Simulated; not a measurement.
Take SrCl2 in the fluorite structure (space group Fm-3m, No. 225; a = 7.0410 Å) as the base.

Calculations: PBE, spin-orbit coupling left out.

Before the change:

| Quantity | Result |
|---|---|
| Band gap | 5.24 eV |
| Smallest direct gap | 5.52 eV |
| Electron mass | 0.385 mₑ (at Γ) |

Now apply this change: every lattice vector is stretched by 0.50 %; the atoms relax in the strained cell.

Q: What happens to the band gap?

A: The band gap decreases by 0.06 eV, from 5.24 eV to 5.18 eV.

Q: Estimate the effect on the smallest direct gap.

A: The smallest direct gap falls by 0.02 eV (5.52 eV → 5.50 eV).

Q: How does this affect the energy relative to the base?

A: The energy goes up by 0.7 meV/atom.

Q: What happens to the electron mass?

A: The electron mass barely changes: it goes from 0.385 mₑ (at Γ) to 0.387 mₑ (at Γ).

Effective masses come from finite differences of ±0.01 Å⁻¹. Whether these cells are dynamically stable was not tested.
